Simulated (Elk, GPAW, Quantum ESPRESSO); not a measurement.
## One structure in several programs: PrSb3 (Pm-3m, 4 atoms in the cell)

Self-consistent single point.

```
CELL_PARAMETERS angstrom
      4.84798     0.00000     0.00000
      0.00000     4.84798     0.00000
      0.00000     0.00000     4.84798
ATOMIC_POSITIONS crystal
  Pr 0.00000 0.00000 0.00000
  Sb 0.00000 0.50000 0.50000
  Sb 0.50000 0.00000 0.50000
  Sb 0.50000 0.50000 0.00000
```
Moments meant for the start (each program seeds them in its own way; μB, in the order of the atoms Pr Sb Sb Sb): 2.0 0.0 0.0 0.0.

All programs got the same cell, k-point mesh and kind of occupations, and the same starting moments (in GPAW's words: spinpol = true; kpts = 5 5 5; mesh shift (steps) = 0 0 0; occupations.name = methfessel-paxton; occupations.width = 0.05 eV; occupations.order = 0); potentials, basis and cutoffs are each program's usual ones.

```
code                                                                                            model  pressure (GPa)  size of the net moment (μB/atom)   cutoff
----------------  -----------------------------------------------------------------------------------  --------------  --------------------------------  -------
GPAW                                    LDA (Perdew-Wang 92), GPAW PAW datasets LDA (gpaw-data 1.0.1)           -7.68                              0.02   800 eV
Quantum ESPRESSO                               LDA (PZ), SSSP 1.1.2 efficiency (PBE) pseudopotentials           -6.58                              0.58    50 Ry
Elk               LDA (PW92), all-electron FP-LAPW, Elk's shipped species files, default APW+lo basis               –                              0.59  default
```

A dash marks a value that a program does not give, or that is left out as unsure.

The net moments differ, which can mean other magnetic states; other values may part for that reason too.

The spread over the programs that give each value: pressure within 1.10 GPa; size of the net moment within 0.57 μB/atom.

The starting cell comes from a database of computed structures (which also holds hypothetical and non-ambient phases and stackings), without a prior relaxation at this level. On GPAW's run: Spin-orbit coupling is off. The starting moments vanished: the run ended non-magnetic, which need not be the lowest state. The f electrons are in the valence without U or exact exchange, which can misplace them near the Fermi level. Spin-orbit terms, which matter for f shells, are left out. In the base run, with a pressure of about -8 GPa the cell is away from its equilibrium volume at this level.

Question: Why do the programs differ, and what cannot be compared?

Answer: First, the programs ended in different magnetic states: GPAW's run lost nearly all of its moment (0.02 μB/atom), while Quantum ESPRESSO and Elk kept 0.58 and 0.59 μB/atom. The pressures of GPAW and Quantum ESPRESSO therefore belong to different states, and their gap is no test of the potentials alone. Differences can also come from the potentials (Quantum ESPRESSO ran LDA on potentials made for PBE) and from what each basis and cutoff leave unconverged. The zero of total energies and Fermi levels follows the potentials and each program's conventions, so they are not compared here. Elk treats all electrons, but the usual bases taken here (sphere radii, linearisation, local orbitals, empty states) were not tested for convergence, so the values are no reference for the others. The same LDA comes in different parametrisations, which differ slightly. Site moments depend on each program's spheres or projections; the total moment of the cell does not.

Left out of this page: unnamed code (with a known weakness of the program); FLEUR (failed or unconverged).

Keys are those of the unnamed code.
